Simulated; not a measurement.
A structure of (Hf,La)(O,F)O alloy cell HfLaFO3 (polar orthorhombic (Pca2_1) start) off equilibrium:

```
CELL_PARAMETERS angstrom
      0.02503     5.37466     5.39275
     -0.02776    -5.41243     5.43028
      5.61316    -5.36618     0.01736
ATOMIC_POSITIONS crystal
  La 0.27004 0.99185 0.01975
  La 0.77048 0.47096 0.03681
  La 0.23184 0.50762 0.97577
  La 0.73109 0.03565 0.96340
  Hf 0.76734 0.99500 0.47283
  Hf 0.27158 0.48279 0.47132
  Hf 0.75334 0.51670 0.52981
  Hf 0.22835 0.02876 0.52450
  F  0.39345 0.96641 0.40128
  O  0.91996 0.49419 0.39456
  F  0.23319 0.67578 0.58944
  O  0.72958 0.13162 0.62074
  O  0.54105 0.27128 0.13394
  F  0.04919 0.78023 0.13583
  O  0.02451 0.29215 0.87299
  F  0.52068 0.79257 0.85855
  O  0.83219 0.67374 0.71533
  O  0.34192 0.16551 0.71698
  O  0.92508 0.08811 0.28344
  O  0.41465 0.58686 0.28267
  O  0.10675 0.90004 0.72746
  O  0.58844 0.40775 0.72329
  O  0.64957 0.85102 0.27217
  O  0.15772 0.34542 0.27715
```

Computed with r2SCAN (plane waves to 500 eV, PAW). Spin–orbit coupling is left out. Its k-point mesh 4×4×4, Fermi–Dirac width 0.01 eV.

Task: What forces act on the atoms (eV/Å, in the order given), and what is the pressure?

Result: 
| atom | Fx | Fy | Fz |
|---|---|---|---|
| La1 | -0.229 | -0.019 | -0.047 |
| La2 | -0.028 | 0.103 | 0.080 |
| La3 | 0.183 | -0.075 | 0.050 |
| La4 | 0.020 | 0.065 | 0.016 |
| Hf5 | 0.231 | -0.005 | 0.109 |
| Hf6 | 0.087 | 0.005 | -0.262 |
| Hf7 | -0.160 | -0.015 | -0.234 |
| Hf8 | 0.001 | 0.056 | -0.027 |
| F9 | 0.031 | -0.082 | -0.020 |
| O10 | -0.046 | 0.031 | 0.050 |
| F11 | -0.002 | 0.176 | -0.011 |
| O12 | 0.034 | -0.018 | -0.132 |
| O13 | -0.017 | 0.091 | -0.084 |
| F14 | 0.160 | 0.167 | -0.019 |
| O15 | 0.003 | -0.048 | -0.021 |
| F16 | -0.136 | -0.225 | -0.014 |
| O17 | -0.143 | 0.007 | 0.123 |
| O18 | -0.157 | 0.055 | 0.122 |
| O19 | 0.134 | -0.075 | 0.152 |
| O20 | 0.141 | -0.029 | 0.143 |
| O21 | -0.121 | 0.088 | 0.114 |
| O22 | -0.064 | -0.036 | -0.027 |
| O23 | -0.011 | -0.063 | -0.087 |
| O24 | 0.089 | -0.155 | 0.027 |

Pressure: -1.76 GPa.
